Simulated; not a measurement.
The parent structure is MgS in the rock salt structure (space group Fm-3m, No. 225; a = 5.230 Å). Axes: x, y, z lie along the cube axes.

The values are results of PBE, PAW, 420 eV (no SOC), not measurements.

For the base:

```
Quantity               Value
-------------------  -------
Smallest direct gap  3.60 eV
Band gap             2.76 eV
```

Perturbation: compressive biaxial strain of 1.39 % in the plane normal to [110], as in epitaxy on a mismatched substrate; the out-of-plane cell vector and the atoms relax.

Question: What happens to the out-of-plane strain?

Answer: The out-of-plane strain is +0.79 %.

Question: Predict the new smallest direct gap.

Answer: The smallest direct gap rises by 0.034 eV to 3.64 eV.

Question: What does the calculation give for the in-plane stress after the change?

Answer: The mean in-plane stress (compression positive) comes out as +2.4 GPa.

Question: What happens to the band gap?

Answer: The band gap shrinks by 0.13 eV (2.76 eV → 2.63 eV).

Stability against distortions was not tested.
